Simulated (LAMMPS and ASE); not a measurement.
Interatomic potentials scored against PBE on 5 thermal frames of BaTiO3 (perovskite, 3×3×2 cells, 90 atoms, in a fixed orthorhombic box of 12.90 × 12.51 × 8.63 Å, much larger than the cold crystal), from DFT MD at 1750 K and 0 GPa (started from the tetragonal crystal, with cells of 3.99 × 3.99 × 4.04 Å; by its diffusion the run was solid).

Reference: DFT, PBE, plane waves, the unnamed code's default PAW set, run with the unnamed code at one k-point, whose own sampling error enters the misses (most for metals); rms force 1.38 eV/Å, static pressure -1.1 GPa, which carries the basis error of a finite cutoff. Potentials ran in LAMMPS and ASE. The MPtrj networks were trained on PBE and PBE+U, and their training set holds relaxations of crystals, many of these compositions among them. Potentials trained on another functional, or fitted to measurement, also carry the gap between that and the reference.

- CHGNet 0.3.0: CHGNet 0.3.0, trained on MPtrj (PBE and PBE+U)
- SevenNet-0: SevenNet-0, trained on MPtrj
- CHGNet r2SCAN: CHGNet transfer-learned on r2SCAN data
- SevenNet-l3i5: SevenNet-l3i5, trained on MPtrj

| potential | force RMSE (eV/Å) | RMSE over rms force | force correlation | relative energy RMSE (meV/atom) | static pressure miss (GPa) |
|---|---|---|---|---|---|
| SevenNet-l3i5 | 0.18 | 0.13 | 0.99 | 2.1 | +1.3 |
| SevenNet-0 | 0.19 | 0.14 | 0.99 | 2.3 | +1.1 |
| CHGNet 0.3.0 | 0.21 | 0.15 | 0.99 | 3.1 | +0.9 |
| CHGNet r2SCAN | 0.27 | 0.20 | 0.99 | 3.1 | -2.2 |
